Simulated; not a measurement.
Input:

```yaml
crystal:
  lattice:
    - [-0.07570, 3.17594, 3.17594]
    - [3.17594, -0.07570, 3.17594]
    - [3.17594, 3.17594, -0.07570]
  atoms:
    - { symbol: Te, position: [0.00000, 0.00000, 0.00000] }
    - { symbol: Pb, position: [0.50000, 0.50000, 0.50000] }
```

The numbers are results of PBEsol with spin-orbit coupling, rigid bands (plane waves, PAW), not measurements. Condition of this run: uniaxial stress along [111] of 1 GPa (compression positive) (the target of the relaxation). How the cell was made: cell and atoms relaxed with PBEsol, then loaded as said.

**Question.** Is this a good metal at this level?

**Answer.** No. No gap is resolved, and few carriers conduct, as in a semimetal or a zero-gap semiconductor. N(E_F) = 0.028 states/eV a cell at 300 K and the Drude plasma energy along each Cartesian axis is 0.45 eV, several times under that of a simple or noble metal.
